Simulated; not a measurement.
The reference is Fe in the bcc (W type) structure (space group Im-3m, No. 229; a = 2.832 Å; ferromagnetic).

The other end (x = 1) is Cr in the bcc (W type) structure (space group Im-3m, No. 229; non-magnetic): 11.55 Å³/atom, gap zero.

Method: PBE, PAW, 420 eV (no SOC).

For the base:

- Largest site moment: 2.22 μB
- Volume per atom: 11.35 Å³
- Magnetic state: ferromagnetic
- Band gap: zero

Perturbation: a fraction x = 0.75 of the Fe sites is given to Cr, ordered in a cell of 4 atoms (starting symmetry P4/mmm) and fully relaxed.

Tabulated Pauling electronegativity and covalent radius: Fe 1.83, 1.32 Å; Cr 1.66, 1.39 Å.

Starting cell:

```yaml
crystal:
  lattice:
    - [0.00000, -2.84393, 0.00000]
    - [0.00000, 0.00000, -2.84393]
    - [5.68786, 0.00000, 0.00000]
  atoms:
    - { symbol: Cr, position: [0.00000, 0.00000, 0.00000] }
    - { symbol: Cr, position: [0.50000, 0.50000, 0.75000] }
    - { symbol: Fe, position: [0.00000, 0.00000, 0.50000] }
    - { symbol: Cr, position: [0.50000, 0.50000, 0.25000] }
```

Estimate the effect on the largest site moment.

The largest site moment shrinks by 0.77 μB (2.22 μB → 1.45 μB).

How does this affect the mixing energy?

The mixing energy comes out as +0.10 eV/atom (to 0.01 eV only: unlike meshes or grids).

How does this affect the volume per atom?

The volume per atom rises by 0.09 Å³ to 11.44 Å³.

Predict the new magnetic state.

The magnetic state turns from ferromagnetic to ferrimagnetic: the Cr at the origin carries -0.31 μB, against 1.45 μB on Fe and 0.34 μB on each of the other two Cr.

Estimate the effect on the band gap.

The band gap is still zero.

The magnetic state is the one reached from starting moments that were all parallel. The two Cr nearest to Fe stayed parallel to it, whereas Cr next to Fe usually prefers to point against it, so a lower state with other moments and a lower mixing energy may exist; the real material's order can differ, and small cells can't hold many antiferromagnetic ones. These are small ordered cells, not random alloys; other orderings at the same x differ. Stability against distortions was not tested. Starting moments died away, wholly or in part, for x(Cr) = 0.75, 4 atoms, P4/mmm and Fe → Cr; another magnetic solution may exist. Spin-polarised in the final run: Cr3Fe and base; the other runs are not. Real Cr is antiferromagnetic at low temperature and ambient pressure, an order that this cell doesn't hold.
